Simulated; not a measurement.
# KZnF3: response to strain

Take KZnF3 in the cubic perovskite structure (space group Pm-3m, No. 221; a = 4.127 Å) as the base. Axes: x, y, z lie along the cube axes.

Strains are applied to the cell and any free atomic positions relax; under biaxial strain the out-of-plane vector relaxes too.

Method: PBE (PAW, no spin-orbit coupling).

Notes on the quantities. in-plane stress: mean in-plane stress (compression positive).

| change | smallest direct gap | in-plane stress | shortest interatomic distance |
|---|---|---|---|
| base | 5.22 eV | – | 2.064 Å |
| biaxial strain +0.50 %, plane normal [111], relaxed out of plane | 5.16 eV | -0.6 GPa | 2.068 Å |
| biaxial strain +1.00 %, plane normal [111], relaxed out of plane | 5.09 eV | -1.2 GPa | 2.072 Å |
| biaxial strain +1.50 %, plane normal [111], relaxed out of plane | 5.03 eV | -1.7 GPa | 2.076 Å |
| biaxial strain +2.00 %, plane normal [111], relaxed out of plane | ? | ? | ? |
| biaxial strain +2.50 %, plane normal [111], relaxed out of plane | 4.90 eV | -2.8 GPa | 2.085 Å |

Q: What belongs in the blanks?

A: 
- biaxial strain +2.00 %, plane normal [111], relaxed out of plane, smallest direct gap: 4.96 eV
- biaxial strain +2.00 %, plane normal [111], relaxed out of plane, in-plane stress: -2.3 GPa
- biaxial strain +2.00 %, plane normal [111], relaxed out of plane, shortest interatomic distance: 2.080 Å

No phonon test of stability was made. Many cubic perovskites are stable only at high temperature; tilts and polar distortions were not tested.
